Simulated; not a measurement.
(CaTiO3)4/(PbTiO3)4 cubic perovskite (001) superlattice on CaTiO3 (CaTiO3 and PbTiO3 held in this type, which need not be the stable form; untilted and non-polar, as the cell's symmetry holds it, where a distortion can lie lower), space group P4/mmm.

The geometry comes from a PBE relaxation.

```yaml
crystal:
  lattice:
    - [3.88221, 0.00000, 0.00000]
    - [0.00000, 3.88221, 0.00000]
    - [0.00000, 0.00000, 31.69530]
  atoms:
    - { symbol: Ca, position: [0.00000, 0.00000, 0.00019] }
    - { symbol: O, position: [0.50000, 0.50000, 0.00056] }
    - { symbol: Ti, position: [0.50000, 0.50000, 0.06191] }
    - { symbol: O, position: [0.50000, 0.00000, 0.06188] }
    - { symbol: O, position: [0.00000, 0.50000, 0.06188] }
    - { symbol: Ca, position: [0.00000, 0.00000, 0.12292] }
    - { symbol: O, position: [0.50000, 0.50000, 0.12304] }
    - { symbol: Ti, position: [0.50000, 0.50000, 0.18428] }
    - { symbol: O, position: [0.50000, 0.00000, 0.18428] }
    - { symbol: O, position: [0.00000, 0.50000, 0.18428] }
    - { symbol: Ca, position: [0.00000, 0.00000, 0.24564] }
    - { symbol: O, position: [0.50000, 0.50000, 0.24552] }
    - { symbol: Ti, position: [0.50000, 0.50000, 0.30664] }
    - { symbol: O, position: [0.50000, 0.00000, 0.30667] }
    - { symbol: O, position: [0.00000, 0.50000, 0.30667] }
    - { symbol: Ca, position: [0.00000, 0.00000, 0.36837] }
    - { symbol: O, position: [0.50000, 0.50000, 0.36799] }
    - { symbol: Ti, position: [0.50000, 0.50000, 0.42877] }
    - { symbol: O, position: [0.50000, 0.00000, 0.42735] }
    - { symbol: O, position: [0.00000, 0.50000, 0.42735] }
    - { symbol: Pb, position: [0.00000, 0.00000, 0.49304] }
    - { symbol: O, position: [0.50000, 0.50000, 0.49308] }
    - { symbol: Ti, position: [0.50000, 0.50000, 0.55659] }
    - { symbol: O, position: [0.50000, 0.00000, 0.55660] }
    - { symbol: O, position: [0.00000, 0.50000, 0.55660] }
    - { symbol: Pb, position: [0.00000, 0.00000, 0.62056] }
    - { symbol: O, position: [0.50000, 0.50000, 0.62052] }
    - { symbol: Ti, position: [0.50000, 0.50000, 0.68428] }
    - { symbol: O, position: [0.50000, 0.00000, 0.68428] }
    - { symbol: O, position: [0.00000, 0.50000, 0.68428] }
    - { symbol: Pb, position: [0.00000, 0.00000, 0.74799] }
    - { symbol: O, position: [0.50000, 0.50000, 0.74804] }
    - { symbol: Ti, position: [0.50000, 0.50000, 0.81197] }
    - { symbol: O, position: [0.50000, 0.00000, 0.81195] }
    - { symbol: O, position: [0.00000, 0.50000, 0.81195] }
    - { symbol: Pb, position: [0.00000, 0.00000, 0.87552] }
    - { symbol: O, position: [0.50000, 0.50000, 0.87547] }
    - { symbol: Ti, position: [0.50000, 0.50000, 0.93979] }
    - { symbol: O, position: [0.50000, 0.00000, 0.94121] }
    - { symbol: O, position: [0.00000, 0.50000, 0.94121] }
```

These are HSE06 (plane waves to 420 eV, PAW) values and carry that method's errors. No spin–orbit coupling; the runs are not spin-polarised; with elements this heavy it can move edges by tenths of an eV. Its k-point mesh 4×4×1, Fermi–Dirac width 0.01 eV. HSE06 ran on meshes of its own (4×4×1); its edges and gaps are taken over the mesh and over extra points off it, mostly where PBE has its edges.

Q: List the levels next to the gap at (0.000, 0.500, 0.000) of this cell's own (folded) zone, from the top of the valence band (the table ends after a fixed count of bands, which can cut a degenerate set).

A: 
| band | E − E_v (eV) |
|---|---|
| v4 | -0.565 |
| v3 | -0.563 |
| v2 | -0.276 |
| v1 | 0.000 |
| c1 | 2.866 |
| c2 | 3.193 |
| c3 | 3.264 |
| c4 | 3.830 |
